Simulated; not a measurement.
Consider the following.

End structure of the (100) surface of zinc-blende HgTe in its 1x1 cell (cut with top plane Hg, bottom plane Hg), relaxed from an ideal cut (the real face may reconstruct), outermost plane spacing 1.66 Å in the ideal cut (one of several cuts of this face), with 1 Hg a cell over the bulk's ratio:

```
CELL_PARAMETERS angstrom
      4.70179     0.00000     0.00000
      0.00000     4.70179     0.00000
      0.00000     0.00000    29.50000
ATOMIC_POSITIONS crystal
  Hg 0.50000 0.50000 0.27088
  Te 0.50000 0.00000 0.32952
  Hg 0.00000 0.00000 0.38679
  Te 0.00000 0.50000 0.44342
  Hg 0.50000 0.50000 0.50000
  Te 0.50000 0.00000 0.55658
  Hg 0.00000 0.00000 0.61321
  Te 0.00000 0.50000 0.67048
  Hg 0.50000 0.50000 0.72912
```

Slab: 9 atoms, Hg5Te4, 13.3 Å thick at the start; k 6x6x1, smearing 0.025 eV, dipole-corrected; all atoms relaxed; symmetry of the start imposed; no spin (no spin-polarised run to compare, though such a face may carry moments), no spin-orbit, no U. The slab shows no gap over 0.04 eV on its mesh.

Task: Give the work function of the top face at the level PBE.

Result: 4.41 eV
